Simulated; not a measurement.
# By hand: reaction energy

Subject: the reaction energy. Reaction: Bi (R-3m) + Ti (hcp) + 1/2 N2 (gas) + O2 (gas) → TiBiNO2 (Pma2). The sign is products less reactants.

TiBiNO2 (Pma2), 40 atoms in the cell, the relaxed perfect crystal repeated, atoms not moved again; this is a hypothetical ordered cell, made from perovskite PbTiO3 by putting Bi in place of Pb and N in place of a third of the O; spin state with PBE: run without spin. Conventional cell: a = 5.468 Å, b = 5.430 Å, c = 4.885 Å, α = 90.00°, β = 90.00°, γ = 90.00°.

Setting: static, neutral cells (PAW) whose structures rest at the PBE level. The program runs with its default PAW set. Other levels take these structures. The lattices are those relaxed with PBE, so at other levels the solids can be strained, which adds to the spread. The r2SCAN runs carried a D4 dispersion term, which is taken off here; PBEsol was run without one. Spin-orbit coupling is left out.

Total energies of the cells in eV, at zero smearing width. They compare only within one column; the weights balance every element.

```json
[
 {"cell": "TiBiNO2 (Pma2)", "atoms": "40", "weight": "+1", "r2SCAN": "-131527.96093", "PBEsol": "-129753.59264"},
 {"cell": "Bi (R-3m)", "atoms": "2", "weight": "−4", "r2SCAN": "-24822.10281", "PBEsol": "-24483.96304"},
 {"cell": "Ti (hcp)", "atoms": "2", "weight": "−4", "r2SCAN": "-5008.73695", "PBEsol": "-4947.77045"},
 {"cell": "N2 (gas)", "atoms": "2", "weight": "−4", "r2SCAN": "-769.61785", "PBEsol": "-756.94351"},
 {"cell": "O2 (gas)", "atoms": "2", "weight": "−8", "r2SCAN": "-1131.96020", "PBEsol": "-1116.56354"}
]
```

r2SCAN: (-131527.96093) − 4 × (-24822.10281) − 4 × (-5008.73695) − 4 × (-769.61785) − 8 × (-1131.96020) = -70.449 eV; dividing by 8 gives -8.81 eV.

PBEsol: (-129753.59264) − 4 × (-24483.96304) − 4 × (-4947.77045) − 4 × (-756.94351) − 8 × (-1116.56354) = -66.376 eV; dividing by 8 gives -8.30 eV.

What follows from the r2SCAN value: Per mole of the reaction as written, -8.806 eV × 96.485 = -849.6 kJ.
